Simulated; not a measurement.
# PtAs2, response to strain

Take PtAs2 (space group Pa-3, No. 205; a = 5.980 Å) as the base. Axes: x, y, z lie along the cube axes.

Strains are applied to the cell and any free atomic positions relax; under biaxial strain the out-of-plane vector relaxes too.

The values are results of Kohn–Sham DFT with the PBEsol functional, run with PAW and 420 eV plane waves, no SOC, earlier PAW set, not measurements.

Notes on the quantities. pressure: mean of the normal stresses, compression positive; energy relative to the base: free energy F.

```tsv
change	pressure	band gap	space group	energy relative to the base	volume per atom
base	-0.01 GPa	0.26 eV	Pa-3 (No. 205)	0 meV/atom	17.82 Å³
biaxial strain −4.45 %, plane normal [001], relaxed out of plane	12.91 GPa	0.31 eV	Pbca (No. 61)	+90 meV/atom	16.65 Å³
biaxial strain +2.88 %, plane normal [001], relaxed out of plane	-6.1 GPa	zero	Pbca (No. 61)	+31 meV/atom	18.65 Å³
isotropic strain +5.96 %	-17.1 GPa	zero	Pa-3 (No. 205)	+0.216 eV/atom	21.20 Å³
uniaxial strain ε_yy = −1.06 %	1.71 GPa	0.30 eV	Pbca (No. 61)	+2.1 meV/atom	17.63 Å³
uniaxial strain ε_yy = −1.05 %	1.69 GPa	0.30 eV	Pbca (No. 61)	+2.0 meV/atom	17.64 Å³
uniaxial strain ε_zz = +4.48 %	-5.8 GPa	zero	Pbca (No. 61)	+33 meV/atom	18.62 Å³
```

The mesh was chosen for an insulator and is coarse for the gapless case. Spin-orbit coupling, missing from the scalar runs, can matter with Pt. No phonon test of stability was made. All final runs are without spin polarisation. The zero or small gap of PtAs2 can change with the level of theory.
